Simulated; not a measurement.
The reference is a 16-atom supercell of NaF in the rock salt structure (space group Fm-3m, No. 225; a = 4.702 Å) at its relaxed geometry.

Calculations: PBE (PAW, no spin-orbit coupling).

One neutral defect a cell, atoms relaxed at fixed cell.

One change was made to it. Results:

| quantity | base | after |
|---|---|---|
| largest displacement of a host atom from its site in the perfect cell | – | 0.36 Å |
| pressure | 0.0 GPa | 7.7 GPa |

**Question.** What was done to the base?
(A) F on a Na site (antisite)
(B) Na interstitial (started 1.84 Å from the nearest host atom)
(C) Na on a F site (antisite)

**Answer.** C, Na on a F site (antisite). For comparison, the pressure in the other runs: F on a Na site (antisite) gives 1.3 GPa; Na interstitial (started 1.84 Å from the nearest host atom) gives 9.1 GPa.

The Na atom put on the F site did not stay there but relaxed well off its centre. In so small a cell the defect repeats every few ångströms: this is an ordered compound, not a dilute defect. The mesh was chosen for an insulator and is coarse for the gapless case. Starting moments died away, wholly or in part, for Na on a F site (antisite) and Na interstitial (started 1.84 Å from the nearest host atom); another magnetic solution may exist.
